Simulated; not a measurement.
Band offsets of CdS less ZnS at a (0001) junction, both in the wurtzite type (ZnS held in this type, which need not be the stable form) on the lattice of CdS strained by -2 %, plain interfaces, from a 6/6 superlattice relaxed at PBE. Every level ran on that geometry; hybrids on coarser meshes.

Levels used, each named beside its values: PBE (plane waves to 420 eV, PAW); r2SCAN (plane waves to 500 eV, PAW); HSE06 (plane waves to 420 eV, PAW); HSE06 with spin-orbit coupling (plane waves to 420 eV, PAW). Geometries and values that name no level are of the first. Values not marked SOC have no spin–orbit coupling; PBE gaps are too small against experiment. Its k-point mesh 9×9×1, Fermi–Dirac width 0.01 eV. HSE06 ran on meshes of its own (6×6×4, 6×6×3, 6×6×1); its edges and gaps are taken over the mesh and over extra points off it, mostly where PBE has its edges.

```csv
level,valence offset (eV),conduction offset (eV),alignment
PBE,+0.10,-0.37,type I
r2SCAN,+0.07,-0.47,–
"HSE06 edges, PBE line-up",(withheld),(withheld),(withheld)
HSE06,(withheld),(withheld),–
HSE06+SOC,(withheld),(withheld),(withheld)
```

Question: Complete the blanks.

Answer: 
- HSE06 edges, PBE line-up, valence offset (eV): +0.13
- HSE06 edges, PBE line-up, conduction offset (eV): -0.46
- HSE06 edges, PBE line-up, alignment: type I
- HSE06, valence offset (eV): +0.09
- HSE06, conduction offset (eV): -0.51
- HSE06+SOC, valence offset (eV): +0.11
- HSE06+SOC, conduction offset (eV): -0.51
- HSE06+SOC, alignment: type I

Against the last row, PBE's valence offset differs by -0.01 eV and its conduction offset by +0.14 eV (PBE less that row).
